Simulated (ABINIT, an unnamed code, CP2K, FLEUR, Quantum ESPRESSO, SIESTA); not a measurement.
Ta2O5 (I4/mmm, 7 atoms in the cell) computed with different codes at matched settings

Self-consistent single point.

```xyz
7
Lattice="-2.6517 2.6517 4.7935 2.6517 -2.6517 4.7935 2.6517 2.6517 -4.7935" Properties=species:S:1:pos:R:3 pbc="T T T"
Ta     0.0000     0.0000     1.8991
Ta     0.0000     0.0000     7.6880
O      0.0000     0.0000     0.0000
O     -1.3259     1.3259     2.3968
O      1.3259     1.3259    -2.3968
O      1.3259    -1.3259     2.3968
O      1.3259     1.3259     2.3968
```

All programs got the same cell, k-point mesh and kind of occupations (some realise fixed ones as a very narrow smearing) (in the unnamed code's words: kpoints.mp_grid.grid = 6 6 6; scf.occupations.method = fixed); potentials, basis and cutoffs are each program's usual ones.

```tsv
code	model	pressure (GPa)	largest force (eV/Å)	gap on the mesh (eV)	k-points	cutoff
SIESTA	LDA PW92, numerical atomic orbitals DZP, PseudoDojo LDA standard norm-conserving potentials (rewritten from UPF to PSML)	-7.34	0.194	1.289	132	grid 350 Ry
Quantum ESPRESSO	LDA (PW92), PseudoDojo standard norm-conserving (LDA) pseudopotentials	-8.85	0.138	1.574	30	85 Ry
CP2K	LDA (Pade form), GPW, DZVP-MOLOPT-SR-GTH basis, GTH-PADE potentials (GTH_POTENTIALS)	-16.44	0.040	1.786	112	grid 500 Ry
ABINIT	LDA (PW92), norm-conserving pseudopotentials (PseudoDojo nc-sr-04 LDA standard)	-8.86	0.138	1.574	30	42 Ha
FLEUR	LDA (Vosko-Wilk-Nusair), all-electron FLAPW (FLEUR), scalar-relativistic valence	–	0.114	1.595	30	Kmax 4.7 1/bohr
unnamed code	LDA (PW92), PAW files made with PBE	-7.57	0.133	1.571	30	420 eV
```

A dash marks a value that a program does not give, or that is left out as unsure.

Gaps are read on the mesh.

The spread over the programs that give each value: pressure within 9.10 GPa; largest force within 0.154 eV/Å; gap on the mesh within 0.497 eV.

The starting cell comes from a database of computed structures (which also holds hypothetical and non-ambient phases and stackings), without a prior relaxation at this level. On the unnamed code's run: Spin-orbit coupling is off. In the base run, with a pressure of about -7 GPa the cell is away from its equilibrium volume at this level.

**Question.** Why do the programs differ, and what cannot be compared?

**Answer.** Differences of this kind can come from the potentials, where these differ, and from what each basis and cutoff leave unconverged. The valence holds different numbers of electrons (SIESTA 56, Quantum ESPRESSO 56, CP2K 56, ABINIT 56, FLEUR 84, the unnamed code 56). The zero of total energies and Fermi levels follows the potentials and each program's conventions, so they are not compared here. SIESTA and CP2K use small atom-centred bases, whose incompleteness enters pressures, forces and empty levels differently from a plane-wave cutoff. FLEUR treats all electrons, but the usual bases taken here (sphere radii, linearisation, local orbitals, empty states) were not tested for convergence, so the values are no reference for the others. The unnamed code's pressure is given at a fixed set of plane waves, as the other plane-wave codes print theirs; with its correction for the finite basis it is -7.19 GPa (the shift of 0.37 GPa shows how far the cutoff is from converged). The programs reduce the same mesh by symmetry to different extents, which changes the work and not the result. In the pressure, SIESTA (by 1.52), CP2K (by 7.59) and the unnamed code (by 1.29) lie more than 1 GPa from the median of the plane-wave programs. In the gap, SIESTA (by 0.285) and CP2K (by 0.212) lie more than 0.12 eV from the median of the plane-wave programs. The forces of Quantum ESPRESSO and ABINIT agree in size and direction, while in CP2K the force on each Ta atom points the opposite way, which the largest force alone does not show.

Left out of this page: GPAW (stopped by limits of time or memory).

Keys are those of the unnamed code.
